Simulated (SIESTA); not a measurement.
Input and output of a self-consistent single point for CsI (P4mm, 2 atoms in the cell) (SIESTA).

Level of theory: GGA PBEsol, numerical atomic orbitals DZP, PseudoDojo PBEsol standard norm-conserving potentials (rewritten from UPF to PSML) in SIESTA.

The change in words: 1 x 1 x 1 supercell, one I atom moved by 0.02 angstrom along z. Reference geometry:
```
CELL_PARAMETERS angstrom
      4.55629     0.00000     0.00000
      0.00000     4.55629     0.00000
      0.00000     0.00000     4.55629
ATOMIC_POSITIONS crystal
  Cs 0.00000 0.00000 0.00000
  I  0.50000 0.50000 0.50000
```

Reference input (self-consistent single point, DFT, GGA PBEsol, numerical atomic orbitals DZP, PseudoDojo PBEsol standard norm-conserving potentials (rewritten from UPF to PSML)): XC.functional = GGA; XC.authors = PBEsol; potentials = PseudoDojo PBEsol standard; PAO.BasisSize = DZP; PAO.EnergyShift = 0.01 Ry; MeshCutoff = 300 Ry; kgrid.MonkhorstPack = 6 6 6; OccupationFunction = FD; ElectronicTemperature = 10 meV; MaxSCFIterations = 150; SCF.Mixer.Method = Pulay; SCF.Mixer.Weight = 0.1. This run's input differs from it in these lines:

```diff
@@ -19,3 +19,3 @@
      0.000000000    0.000000000    0.000000000  1
-     4.305070122    4.305070122    4.305070122  2
+     4.305070122    4.305070122    4.342868638  2
 %endblock AtomicCoordinatesAndAtomicSpecies
```

Output, abridged:

```
        iscf     Eharris(eV)        E_KS(eV)     FreeEng(eV)     dDmax    Ef(eV) dHmax(eV)
   scf:    1     -989.862063     -988.849374     -988.849374  0.461492 -2.739747  2.377968
   scf:    2     -988.945446     -988.898213     -988.898213  0.022051 -2.969137  2.027433
   scf:    3     -989.086713     -989.010721     -989.010721  0.076437 -4.124864  0.302741
   scf:    4     -989.011427     -989.012118     -989.012118  0.040696 -4.567748  0.279792
   scf:    5     -989.015339     -989.013850     -989.013850  0.012605 -4.403925  0.063047
   [... 2 lines left out ...]
   scf:    8     -989.013935     -989.013935     -989.013935  0.000244 -4.355656  0.003499
   scf:    9     -989.013935     -989.013935     -989.013935  0.000076 -4.355531  0.003425
   scf:   10     -989.013935     -989.013935     -989.013935  0.000117 -4.353064  0.000003
   scf:   11     -989.013935     -989.013935     -989.013935  0.000000 -4.353066  0.000001
SCF Convergence by DM+H criterion
max |DM_out - DM_in|         :     0.0000000805
max |H_out - H_in|      (eV) :     0.0000006122
SCF cycle converged after 11 iterations

Using DM_out to compute the final energy and forces

siesta: E_KS(eV) =             -989.0139

siesta: E_KS - E_eggbox =      -989.0139

siesta: Atomic forces (eV/Ang):
     1   -0.000000   -0.000000    0.016291
     2    0.000000    0.000000   -0.016864
   Tot    0.000000    0.000000   -0.000572
   Max    0.016864
   Res    0.009572    sqrt( Sum f_i^2 / 3N )
   Max    0.016864    constrained

Stress tensor Voigt[x,y,z,yz,xz,xy] (kbar):       -1.10       -1.10       -1.09        0.00        0.00        0.00
(Free)E + p*V (eV/cell)     -988.9492
Target enthalpy (eV/cell)     -989.0139

siesta: Program's energy decomposition (eV):
siesta: FreeEng =      -989.013935

   [... lines left out ...]
siesta: Cell volume =         94.587571 Ang**3
siesta:           1.09732774          1.31243313  kBar
   [... lines left out ...]
               5s      5s      5py     5pz     5px     5py     5pz     5px
               5Pdxy   5Pdyz   5Pdz2   5Pdxz   5Pdx2-y2
   2  7.099   1.750   0.069   1.796   1.796   1.796  -0.044  -0.044  -0.044
              0.005   0.005   0.004   0.005   0.004

mulliken: Qtot =       16.000

Mulliken Atomic Populations:
Atom #   charge [q] valence [e]  Species
     1     0.098767    8.901233  Cs
     2    -0.098767    7.098767  I
 Total    -0.000000
```

The run converged in 11 iterations. Against the reference run the free energy stays essentially unchanged (within 1 meV/atom), the pressure stays at 0.11 GPa, the largest force goes from 0.000 to 0.017 eV/Å and the gap on the mesh stays at 3.557 eV.

The starting cell has typed, rounded lattice constants, without a prior relaxation at this level. Its lattice was rescaled by up to half a per cent. For this run, on top of that: 1 x 1 x 1 supercell, one I atom moved by 0.02 angstrom along z. Spin-orbit coupling is off. Values carry the incompleteness of an atom-centred basis. The basis of the alkali or alkaline-earth atoms may lack their empty d shell, which can raise the gap.
